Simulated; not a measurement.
**By hand: formation energy of CuCl (wurtzite, P6₃mc) from the elements**

This concerns the formation energy of CuCl (wurtzite, P6₃mc) from the elements. Reaction: Cu (fcc) + 1/2 Cl2 (gas) → CuCl (wurtzite). Negative: the products are lower in energy. The value is per atom of the solid.

CuCl (wurtzite, P6₃mc), 4 atoms in the cell, strained: lattice held at the given values; this is a cell whose start was taken from, or built on, an entry of a structure database, and that this text hasn't matched to a measured one; spin state with PBE: run without spin. Conventional cell: a = b = 3.7811 Å, c = 6.2172 Å, α = β = 90.00°, γ = 120.00°.

The program with PAW potentials; structures come from PBE relaxations, nuclei static, no net charge. The program runs with its default PAW set. A dispersion term (D3(BJ), or D4 for r2SCAN) was computed beside these levels and is taken off wherever the name lacks it. Space groups of crystals are read within 0.01 Å. No Hubbard U is applied.

Total energies of the cells in eV, at zero smearing width. They compare only within one column; the weights balance every element.

```csv
cell,atoms,weight,PBE
CuCl (wurtzite),4,+1,-15410.83922
Cu (fcc),1,−2,-6625.17461
Cl2 (gas),2,−1,-2158.88836
```

PBE: (-15410.83922) − 2 × (-6625.17461) − (-2158.88836) = -1.602 eV; dividing by 4 atoms gives -0.40 eV/atom.

What follows from the PBE value: A formula unit of CuCl has 2 atoms, so it forms with -0.4004 × 2 = -0.801 eV, or -77.3 kJ/mol at 96.485 kJ/mol per eV.
